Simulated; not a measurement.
Surface: Si(100) 2x1 dimer surface, one row of 4 dimers, 5 layers, bottom layer H-capped and fixed, every top atom capped by H; cell 7.7 x 15.3 Å; one H replaced by OH; about 5 Å thick over the host's atoms, 24 atoms held; the lower dihydride is canted and the layers over it are shifted sideways by a few tenths of an Å, alike in all states. The numbers are results of PBE-D3(BJ) (plane waves to 420 eV, PAW), not measurements. Sampling: 2x1x1 k points. The slab states were run without spin polarisation. Results hold for this slab, coverage and mesh. Energies are static: no zero-point or thermal part. Each state was relaxed from one prepared geometry.

One TMA a cell is brought to Si(100)-2x1:H with one OH. Relaxed result near the molecule:

| atom | x (Å) | y (Å) | z (Å) |
|---|---|---|---|
| Si(5) | 8.711 | 6.364 | 6.381 |
| H(30) | 8.802 | 4.439 | 9.014 |
| H(31) | 4.604 | 4.445 | 9.016 |
| Si(36) | 8.711 | 10.251 | 6.381 |
| H(60) | 8.928 | 8.293 | 8.996 |
| H(61) | 8.802 | 12.149 | 9.015 |
| H(62) | 4.601 | 12.146 | 9.018 |
| O(63) | 4.367 | 8.289 | 9.237 |
| H(64) | 3.562 | 8.288 | 9.784 |
| Al(a0) | 5.952 | 8.301 | 10.457 |
| C(a1) | 4.916 | 8.313 | 12.149 |
| H(a2) | 4.279 | 7.421 | 12.274 |
| H(a3) | 5.589 | 8.328 | 13.022 |
| H(a4) | 4.269 | 9.200 | 12.252 |
| C(a5) | 6.820 | 10.003 | 9.916 |
| H(a6) | 6.241 | 10.878 | 10.248 |
| H(a7) | 7.833 | 10.114 | 10.334 |
| H(a8) | 6.930 | 10.092 | 8.821 |
| C(a9) | 6.829 | 6.596 | 9.938 |
| H(a10) | 7.841 | 6.493 | 10.359 |
| H(a11) | 6.252 | 5.723 | 10.279 |
| H(a12) | 6.940 | 6.496 | 8.845 |

Problem. What is the adsorption energy against the free TMA and the slab before, and how much of it is dispersion?

Solution. -1.02 eV (negative: bound); the D3 term gives -0.61 eV of it. Bonds to the surface: O(63)-Al(a0) 2.00 Å.

Here TMA is trimethylaluminium monomer, Al(CH3)3.
